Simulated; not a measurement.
## A computed series for W: point defects

Consider a 12-atom supercell of W in the bcc (W type) structure (space group Im-3m, No. 229; a = 3.184 Å) at its relaxed geometry.

One neutral defect a cell, atoms relaxed at fixed cell from slightly and randomly displaced positions. The two Pd rows are the same defect relaxed from two such starts.

The values are results of PBE (plane waves to 420 eV, PAW, no spin-orbit coupling), not measurements.

| variant | largest displacement of a host atom from its site in the perfect cell | pressure |
|---|---|---|
| perfect supercell | – | 0.1 GPa |
| Pd on a W site (first start) | 0.05 Å | -0.8 GPa |
| Pd on a W site (second start) | 0.05 Å | -0.8 GPa |
| As on a W site | [?] | [?] |

Complete the table.


- As on a W site, largest displacement of a host atom from its site in the perfect cell: 0.03 Å
- As on a W site, pressure: -1.5 GPa

The cell is small, so the values are those of an ordered compound at a high defect concentration; dilute-limit values will differ. The final runs are not spin-polarised.

The program is a first-principles code.
